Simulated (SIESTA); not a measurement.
# Convergence study of the SCF threshold for WS2 (P3m1, 6 atoms in the cell)

```
CELL_PARAMETERS angstrom
      1.57028    -2.71980     0.00000
      1.57028     2.71980     0.00000
      0.00000     0.00000    12.28304
ATOMIC_POSITIONS crystal
  W  0.33333 0.66667 0.25407
  W  0.66667 0.33333 0.75000
  S  0.33333 0.66667 0.87800
  S  0.66667 0.33333 0.37800
  S  0.66667 0.33333 0.12200
  S  0.33333 0.66667 0.62200
```

Level of theory: SIESTA with GGA PBE, numerical atomic orbitals DZP, PseudoDojo PBE standard norm-conserving potentials (rewritten from UPF to PSML).

Base settings: XC.functional = GGA; XC.authors = PBE; potentials = PseudoDojo PBE standard; PAO.BasisSize = DZP; PAO.EnergyShift = 0.005 Ry; MeshCutoff = 300 Ry; kgrid.MonkhorstPack = 4 4 1; OccupationFunction = FD; ElectronicTemperature = 50 meV; MaxSCFIterations = 150.

In this ladder: SCF.DM.Tolerance = default; SCF.DM.Converge = false; SCF.H.Converge = false; SCF.FreeE.Converge = true.

The mesh stays at the base's, so the ladder's end is converged at best in this setting alone.

Only quantities that move along the ladder and can be compared are tabulated.

Core times come from one kind of shared machine, to one figure; runs under 30 s give none.

The starting cell has typed, rounded lattice constants, without a prior relaxation at this level. Its lattice was rescaled by up to half a per cent. One atom was moved a little off its site on purpose. Spin polarisation is off. Values carry the incompleteness of an atom-centred basis. In the base run, with a pressure of about 8 GPa the cell is away from its equilibrium volume at this level. In the base run, forces exceed 1 eV/Å.

```tsv
SCF.FreeE.Tolerance	free energy less the last step's (meV/atom)	pressure (GPa)	largest difference of a force vector from the last step's (eV/Å)	core time / last (rough)
1.0E-01 eV	1.93	8.05	0.016	–
1.0E-02 eV	1.93	8.05	0.016	–
1.0E-03 eV	0.00	7.70	0.002	–
1.0E-04 eV	0.00	7.70	0.001	–
1.0E-05 eV	0.00	7.70	0.001	0.6
1.0E-06 eV	0.00	7.69	0.000	0.8
1.0E-07 eV	0.00	7.69	0.000	–
1.0E-08 eV	0.00	7.69	0.000	0.5
1.0E-10 eV	0.00	7.69	0.000	0.8
1.0E-12 eV	0.00	7.69	0.000	1
```

Coarsest SCF.FreeE.Tolerance that holds the forces within 0.01 eV/Å of the last step, with all finer ones: 1.0E-03 eV; the step before is off by 0.016 eV/Å.

Coarsest SCF.FreeE.Tolerance that holds the free energy within 1 meV/atom of the last step, with all finer ones: 1.0E-03 eV; the step before is off by 1.9 meV/atom.

Coarsest SCF.FreeE.Tolerance that holds the pressure within 0.05 GPa of the last step, with all finer ones: 1.0E-03 eV; the step before is off by 0.36 GPa.

Two neighbours can agree and both be off: 1.0E-01 eV and 1.0E-02 eV differ by 0.00 GPa in the pressure, yet lie about 0.36 GPa from the last step.
